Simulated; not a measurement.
**Pressure series in Fe2Si**

Consider Fe$_{2}$Si (space group P-3m1, No. 164; a = 3.906 Å, c = 4.824 Å; ferrimagnetic).

Cell and atoms are relaxed at each pressure.

The values are results of Kohn–Sham DFT with the r2SCAN functional, run with PAW and 500 eV plane waves, spin-orbit coupling left out, earlier PAW set, not measurements.

Notes on the quantities. enthalpy: H = E + PV relative to the base's energy.

| variant | volume per atom | enthalpy |
|---|---|---|
| base | 10.62 Å³ | – |
| pressure 0.9 GPa | 10.57 Å³ | +0.06 eV/atom |
| pressure 2.1 GPa | 10.51 Å³ | +0.14 eV/atom |
| pressure 4.5 GPa | 10.40 Å³ | +0.30 eV/atom |
| pressure 9 GPa | 10.21 Å³ | +0.58 eV/atom |
| pressure 15 GPa | 9.99 Å³ | +0.96 eV/atom |

The magnetic state is the one reached from the starting moments; the real material's order can differ, and small cells can't hold many antiferromagnetic ones. Load acts through the strain it causes; cell and atoms are relaxed under it. Whether these cells are dynamically stable was not tested. No other phases were tried under pressure. Starting moments died away, wholly or in part, for the base; another magnetic solution may exist.
